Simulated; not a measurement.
Step 1 of the relaxation of Ga on the B site in zinc-blende BAs, charge 0: positions (Å) and forces (eV/Å). Level of theory: PBE, PAW (plane waves to 420 eV). 2×2×2 shifted k-points, no spin polarisation. The relaxation began from host sites, with small random moves. Other starts of this defect can end lower.

```
64
Lattice="9.6190 0.0000 0.0000 0.0000 0.0000 -9.6190 0.0000 9.6190 0.0000" Properties=species:S:1:pos:R:3:forces:R:3 pbc="T T T"
Ga     0.0004     0.0432     0.0416   -1.8984   -0.5148   -1.2260
B      0.0198     2.4610    -2.3983   -0.6134   -1.1460   -0.8008
B      2.4410     2.4218     0.0446   -0.6205   -0.1412   -0.7026
B      2.3647    -0.0437    -2.3954    0.6658    0.6449    0.0565
As     1.1765     3.6046    -1.2565    0.8909    0.2533    1.3874
As     1.1632     1.1576    -3.6153    0.6894    1.0177    0.2890
As     3.6322     1.2258    -1.1531   -0.6857   -0.3501   -0.9936
As     3.6131     3.6100    -3.6011   -0.2268   -0.0239   -0.0833
B      0.0014     4.8113    -0.0087   -0.0886   -0.3222   -0.3005
B     -0.0303     7.2295    -2.4543    0.7819   -0.7635    1.3421
B      2.4320     7.2465     0.0426    0.0228   -0.2964   -0.5267
B      2.3959     4.8107    -2.4039    0.2078    0.1045    0.0041
As     1.1865     8.4496    -1.1548    3.4438   -4.3617   -3.9328
As     1.2104     6.0102    -3.6035   -0.2159    0.2368   -0.2471
As     3.6103     6.0158    -1.1949   -0.1237    0.1007    0.1095
As     3.6142     8.4194    -3.6119   -0.2182   -0.0504    0.1771
B      0.0086    -0.0014    -4.8117   -0.5477   -0.4306   -0.0476
B      0.0176     2.3951    -7.1577   -0.3596   -0.3205   -0.9624
B      2.4062     2.4111    -4.8033   -0.1473   -0.3179    0.0438
B      2.3893    -0.0195    -7.2688    0.7328    0.3968    0.9854
As     1.2032     3.6020    -6.0192    0.0075    0.1650    0.4280
As     1.2317     1.1536    -8.4356    4.1749    5.4937    4.6930
As     3.5982     1.2023    -6.0128    0.0150   -0.1130   -0.1323
As     3.6129     3.6002    -8.4163    0.1121    0.4037    0.3902
B      0.0081     4.8123    -4.8068   -0.0541   -0.0749   -0.0256
B     -0.0398     7.1821    -7.2456    1.2446   -0.0361    0.7429
B      2.3977     7.2188    -4.8128    0.3239    0.0315    0.0190
B      2.4007     4.8024    -7.2105    0.2605   -0.0440   -0.0663
As     1.2502     8.4528    -6.0143   -1.0199   -0.9481   -0.2107
As     1.2443     5.9821    -8.4475   -0.6940    0.4249    0.4396
As     3.6116     6.0196    -6.0123   -0.2467   -0.1934    0.0628
As     3.6432     8.4338    -8.3718   -0.1842   -0.2780   -0.7036
B      4.8059     0.0025    -0.0078    0.1898    0.3486    0.5898
B      4.8079     2.4108    -2.4112    0.1020   -0.1780    0.2919
B      7.2020     2.4620     0.0130   -0.1881   -1.0737   -0.9359
B      7.1837    -0.0506    -2.4152    0.4152    0.7984    0.0963
As     6.0037     3.6050    -1.1992    0.0056    0.2674   -0.2171
As     6.0123     1.1962    -3.6006   -0.0880   -0.0577   -0.1808
As     8.4337     1.1897    -1.2585   -3.6632    3.5476   -2.5546
As     8.4109     3.6107    -3.6011    0.1071    0.0540   -0.3305
B      4.8120     4.8018     0.0040   -0.1286    0.0989   -0.1007
B      4.8017     7.2130    -2.4090    0.2267    0.2333    0.2787
B      7.1719     7.1785     0.0231    0.7697    0.5638   -0.3593
B      7.2066     4.8057    -2.4075   -0.2887   -0.2529   -0.1694
As     6.0183     8.4615    -1.1631   -0.3022   -1.1538   -0.3668
As     6.0031     6.0105    -3.6058    0.1041    0.0674   -0.0050
As     8.3917     5.9662    -1.2323    0.2848    0.9355    0.4650
As     8.4205     8.3857    -3.5558   -0.4041    0.5755   -1.4439
B      4.8174    -0.0010    -4.8136   -0.2316    0.0800    0.0298
B      4.8110     2.3959    -7.2136   -0.2272    0.2503    0.1831
B      7.2174     2.3967    -4.8069    0.0023   -0.1090   -0.0381
B      7.2387     0.0545    -7.2085   -0.8834   -1.1732   -0.5818
As     6.0121     3.6005    -6.0180    0.0065    0.1126    0.1572
As     5.9919     1.2580    -8.4272    0.5321   -0.7681    0.0548
As     8.3868     1.1525    -6.0269    0.8742    1.0980    0.8659
As     8.3783     3.5829    -8.4559    1.2423    0.6150    1.0657
B      4.8024     4.8108    -4.8041    0.1228   -0.0477   -0.1397
B      4.8079     7.2054    -7.2140    0.2451    0.0549    0.1971
B      7.2135     7.2184    -4.8015    0.0587   -0.1492   -0.0078
B      7.2199     4.8088    -7.2212   -0.1118   -0.0569    0.0264
As     6.0056     8.4125    -6.0069    0.3677    0.2763   -0.1603
As     6.0046     6.0118    -8.4219   -0.1646   -0.3088    0.3341
As     8.4235     6.0077    -6.0077   -0.1306   -0.0556   -0.0218
As     8.4658     8.3944    -8.3904   -4.4736   -3.1397    2.7690
```

The cell's energy here lies 3.86 eV above the relaxed end, reached after 5 steps.
